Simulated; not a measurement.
# PbI₂ (P3m1, No. 156, 15 atoms in the cell; start mp-567199)

Level of theory: LDA (PAW).

Settings: plane-wave cutoff 500 eV, 12×12×2 k mesh (along the axes of the cell as run), gaussian smearing 0.02 eV, scalar-relativistic PAW data made under PBE.

Cell (relaxed at this level):

```yaml
crystal:
  lattice:
    - [4.46515, 0.00000, 0.00000]
    - [-2.23258, 3.86693, 0.00000]
    - [0.00000, 0.00000, 34.02850]
  atoms:
    - { symbol: Pb, position: [0.00000, 0.00000, 0.85299] }
    - { symbol: Pb, position: [0.33333, 0.66667, 0.45284] }
    - { symbol: Pb, position: [0.33333, 0.66667, 0.65250] }
    - { symbol: Pb, position: [0.33333, 0.66667, 0.25317] }
    - { symbol: Pb, position: [0.33333, 0.66667, 0.05349] }
    - { symbol: I, position: [0.66667, 0.33333, 0.10834] }
    - { symbol: I, position: [0.66667, 0.33333, 0.70730] }
    - { symbol: I, position: [0.00000, 0.00000, 0.19835] }
    - { symbol: I, position: [0.33333, 0.66667, 0.79817] }
    - { symbol: I, position: [0.66667, 0.33333, 0.50766] }
    - { symbol: I, position: [0.00000, 0.00000, 0.99868] }
    - { symbol: I, position: [0.66667, 0.33333, 0.30799] }
    - { symbol: I, position: [0.66667, 0.33333, 0.90782] }
    - { symbol: I, position: [0.00000, 0.00000, 0.39802] }
    - { symbol: I, position: [0.00000, 0.00000, 0.59767] }
```

```
Item                           Result
--------  ---------------------------
band gap  1.91 eV (on the SCF k mesh)
```

Note: the relaxation could not lower the start's symmetry, so the cell can be a saddle point above a distorted one.

Spin–orbit coupling is not included; with these elements it can move the gap by several tenths of an eV or more.

Static lattice: no zero-point or thermal effects.

A start named mp-… is a Materials Project structure, which need not be a measured phase.

The program is a first-principles code.
